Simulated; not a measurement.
Start from Ge in the diamond structure (space group Fd-3m, No. 227; a = 5.674 Å).

Method: Kohn–Sham DFT with the r2SCAN functional, run with PAW and 500 eV plane waves, no spin-orbit coupling.

Strains are applied to the cell and any free atomic positions relax.

One change was made to it. Results:

```tsv
quantity	base	after
energy relative to the base (free energy F)	0 meV/atom	+20 meV/atom
valley order (the lowest conduction-band minima on the path, energy above the VBM, named in the base's zone)	Γ 0.36 eV; L along ⟨111⟩ 0.44 eV; a point along ⟨100⟩, about 0.9 Å⁻¹ from Γ 0.79 eV	L along ⟨111⟩ 0.65 eV; a point along ⟨100⟩, about 0.9 Å⁻¹ from Γ 0.71 eV; Γ 0.96 eV
hole mass (degenerate bands, along [100])	–	0.041, 0.20, 0.20 mₑ (at Γ)
```

Task: What was done to the base?
(A) isotropic strain −2.50 %
(B) isotropic strain −2.00 %
(C) isotropic strain −1.00 %

Result: B, isotropic strain −2.00 %. For comparison, the valley order in the other runs: isotropic strain −1.00 % gives L along ⟨111⟩ 0.54 eV; Γ 0.65 eV; a point along ⟨100⟩, about 0.9 Å⁻¹ from Γ 0.75 eV; isotropic strain −2.50 % gives a point along ⟨100⟩, about 0.9 Å⁻¹ from Γ 0.69 eV; L along ⟨111⟩ 0.70 eV; Γ 1.12 eV.

The levels and masses belong to the bands next to the band gap. Masses are band curvatures over ±0.01 Å⁻¹ around the edge. No phonon test of stability was made.
